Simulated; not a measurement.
Results of r²SCAN+rVV10 (PAW) for β-phase GaSe (model structure).

Rigid layers of the crystal as relaxed at this level are moved apart or together:

| run | k mesh | layer repeat (Å) | energy against free layers (meV/Å²) | gap on the mesh (eV) |
|---|---|---|---|---|
| 1 | 12×12×4 | 7.675 | -11.89 | 1.021 |
| 2 | 12×12×4 | 7.825 | -14.09 | 1.209 |
| 3 | 12×12×2 | 7.975 | -14.98 | 1.391 |
| 4 | 12×12×2 | 8.175 | -14.92 | 1.554 |
| 5 | 12×12×2 | 8.475 | -13.43 | 1.762 |
| 6 | 12×12×2 | 8.975 | -9.99 | 2.020 |
| 7 | 12×12×2 | 9.975 | -5.02 | 2.322 |
| 8 | 12×12×2 | 11.975 | -1.65 | 2.518 |

The lowest energy of these points lies at a layer repeat of 7.97 Å.

Spin–orbit coupling is not included.

A model structure was made by putting elements into a prototype or built by hand; here it ended with the formula and space group of a phase in our tables.

The program is an electronic-structure code.
